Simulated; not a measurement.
Model: Si(111) 1x1 surface, 6 top atoms, 3 bilayers, bottom bilayer H-capped and fixed, every top atom capped by H; cell 11.5 x 6.6 Å; two neighbouring H replaced by OH; about 7 Å thick over the host's atoms, 18 atoms held. These are PBE-D3(BJ) (plane waves to 420 eV, PAW) values and carry that method's errors. Sampling: 1x2x1 k points. The slab states were run without spin polarisation. Slab thickness, cell and mesh are as stated and are not converged limits. Energies are static: no zero-point or thermal part. Each state was relaxed from one prepared geometry.

End state of this step: TMB exchanges a ligand with a surface O-H group and alkane forms. Atoms near the product:

| atom | x (Å) | y (Å) | z (Å) |
|---|---|---|---|
| H(14) | -0.011 | 0.029 | 10.998 |
| Si(15) | 3.825 | 0.001 | 9.499 |
| H(29) | 3.783 | -0.042 | 10.998 |
| H(47) | 2.249 | 1.873 | 13.825 |
| O(48) | 2.092 | 3.399 | 11.194 |
| H(49) | 1.560 | 2.758 | 11.693 |
| B(a0) | 5.474 | 3.216 | 12.431 |
| C(a1) | 1.694 | 0.984 | 13.505 |
| H(a2) | 2.218 | 0.499 | 12.674 |
| H(a3) | 1.621 | 0.283 | 14.343 |
| H(a4) | 0.679 | 1.262 | 13.193 |
| C(a5) | 5.028 | 4.299 | 13.485 |
| H(a6) | 5.218 | 4.011 | 14.527 |
| H(a7) | 5.465 | 5.287 | 13.291 |
| H(a8) | 3.934 | 4.419 | 13.378 |
| C(a9) | 5.644 | 1.695 | 12.802 |
| H(a10) | 4.862 | 1.346 | 13.491 |
| H(a11) | 5.684 | 1.016 | 11.942 |
| H(a12) | 6.596 | 1.579 | 13.350 |

### Question
What energy does it take to move CH4 into the gas, one a cell, with the surface relaxed behind it, and what are its closest contacts before it leaves?

### Answer
0.18 eV. Its closest contacts to the rest of the cell: H(a4)...H(49) 2.30 Å, H(a2)...H(29) 2.36 Å, H(47)...H(49) 2.41 Å.

Here TMB is trimethylboron.
